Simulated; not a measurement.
Band offset of Si/GaAs (110) on Si by the potential line-up, from a (110) superlattice of 7 layers of Si and 7 of GaAs (both in the zinc blende type), in-plane lattice that of Si; the cell holds Si14Ga7As7. Offsets are the edge of GaAs less that of Si.

Values marked by level come from PBE (plane waves to 420 eV, PAW); HSE06 (plane waves to 420 eV, PAW); HSE06 with spin-orbit coupling (plane waves to 420 eV, PAW). Geometries and values that name no level are of the first. Values not marked SOC have no spin–orbit coupling; PBE gaps are too small against experiment. Its k-point mesh 8×6×1, Fermi–Dirac width 0.01 eV. HSE06 ran on meshes of its own (4×3×1, 5×4×5, 4×3×4); its edges and gaps are taken over the mesh and over extra points off it, mostly where PBE has its edges.

```
quantity (eV)                                           Si   GaAs
---------------------------------------------------  -----  -----
valence edge over the bulk's mean potential (HSE06)  4.333  1.938
conduction edge over the same (HSE06)                5.494  2.961
```

In the superlattice the mean electrostatic potential energy in GaAs lies +2.697 eV against that in Si (PBE).

Task: Work out the offsets and the type of alignment.

Result: Valence: 1.938 − (4.333) + (+2.697) = +0.30 eV. Conduction: 2.961 − (5.494) + (+2.697) = +0.16 eV. The junction is type II (staggered).
